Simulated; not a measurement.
# Several settings converged on CuGaSe₂ (C2, 8 atoms in the cell)

```
CuGaSe2
1.0
   -2.79097     2.79097     5.48245
    2.79097    -2.79097     5.48245
    2.79097     2.79097    -5.48245
Ga Cu Se
2 2 4
Direct
  0.50456   0.50456   0.00000
  0.25000   0.75000   0.50000
  0.00000   0.00000   0.00000
  0.75000   0.25000   0.50000
  0.87500   0.87500   0.50000
  0.12500   0.62500   0.00000
  0.37500   0.37500   0.50000
  0.62500   0.12500   0.00000
```

Base method: PBE (plane waves, PAW).

Base settings: basis.ecutwfc = 30.9 Ry; kpoints.mp_grid.grid = 2 2 2; hamiltonian.xc = pbe; hamiltonian.pseudopotentials = {kind: paw} (the program's default PAW files); scf.occupations.method = fermi_dirac; scf.occupations.width = 0.0007 Ry.

The count of work is k-points × plane waves × bands × iterations; it is no time. 

**The cutoff for other potential files**

Level: DFT, PBE, plane waves, harder PAW files (source: dft).

In this ladder: hamiltonian.pseudopotentials = {kind: paw, source: dft}.

The second cell is the first with its lattice scaled by 0.98.

The mesh stays at the base's, so the ladder's end is converged at best in this setting alone.

The first pressure column holds the program's estimate of the finite-basis (Pulay) stress, which hides part of the cutoff error; the other is without it.

Only quantities that move along the ladder and can be compared are tabulated; the gap is left out on so coarse a mesh.

```csv
basis.ecutwfc,free energy less the last step's (meV/atom),energy of the compressed cell less the first (meV/atom),pressure (GPa),pressure without the Pulay estimate (GPa),largest difference of a force vector from the last step's (eV/Å),count of work / last
33.8 Ry,10566.53,122.08,3.38,-448.26,0.368,0.12
41.2 Ry,1637.70,21.15,4.48,-82.15,0.018,0.16
52.6 Ry,76.80,55.92,4.26,-1.50,0.003,0.21
63.6 Ry,2.42,54.31,4.28,4.01,0.000,0.30
75 Ry,0.26,54.35,4.28,4.28,0.000,0.35
90 Ry,0.16,54.35,4.28,4.28,0.000,0.51
112.5 Ry,0.08,54.35,4.28,4.28,0.000,0.72
149.9 Ry,0.00,54.35,4.28,4.28,0.000,1.0
```

Coarsest basis.ecutwfc that holds the energy of the compressed cell less the first within 0.5 meV/atom of the last step, with all finer ones: 63.6 Ry, at 0.30 of the last step's count of work; the step before is off by 1.6 meV/atom.

Coarsest basis.ecutwfc that holds the forces within 0.02 eV/Å of the last step, with all finer ones: 41.2 Ry, at 0.16 of the last step's count of work; the step before is off by 0.37 eV/Å.

Coarsest basis.ecutwfc that holds the pressure without the Pulay estimate within 0.2 GPa of the last step, with all finer ones: 75 Ry, at 0.35 of the last step's count of work; the step before is off by 0.26 GPa.

The energy difference between the two cells stays within 1 meV/atom of the last step's from 63.6 Ry on, the total only from 75 Ry on: much of the error is common to both cells and cancels.

At the lowest cutoff the pressure without the Pulay estimate lies 453 GPa under the last step's, the usual sign of Pulay stress in an incomplete plane-wave basis.

**The density cutoff**

The second cell is the first with its lattice scaled by 0.98.

The mesh stays at the base's, so the ladder's end is converged at best in this setting alone.

Only quantities that move along the ladder and can be compared are tabulated; the gap is left out on so coarse a mesh.

| basis.ecutrho_ratio | free energy less the last step's (meV/atom) | energy of the compressed cell less the first (meV/atom) | pressure (GPa) |
|---|---|---|---|
| 2 | -9.91 | 53.24 | 4.76 |
| 3 | -0.16 | 54.26 | 4.27 |
| 4 | -0.01 | 54.28 | 4.27 |
| 5 | 0.00 | 54.28 | 4.27 |
| 6 | 0.00 | 54.28 | 4.27 |
| 8 | 0.00 | 54.28 | 4.27 |
| 10 | 0.00 | 54.28 | 4.27 |
| 12 | 0.00 | 54.28 | 4.27 |
| 16 | 0.00 | 54.28 | 4.27 |

Coarsest basis.ecutrho_ratio that holds the pressure within 0.1 GPa of the last step, with all finer ones: 3; the step before is off by 0.50 GPa.

Coarsest basis.ecutrho_ratio that holds the free energy within 0.5 meV/atom of the last step, with all finer ones: 3; the step before is off by 9.9 meV/atom.

Coarsest basis.ecutrho_ratio that holds the energy of the compressed cell less the first within 0.2 meV/atom of the last step, with all finer ones: 3; the step before is off by 1.0 meV/atom.

On the base run: the starting cell has typed, rounded lattice constants, without a prior relaxation at this level. Its lattice was rescaled by up to half a per cent. One atom was moved a little off its site on purpose. Spin polarisation is off. In the base run, with a pressure of about 4 GPa the cell is away from its equilibrium volume at this level.

Keys are those of the program.
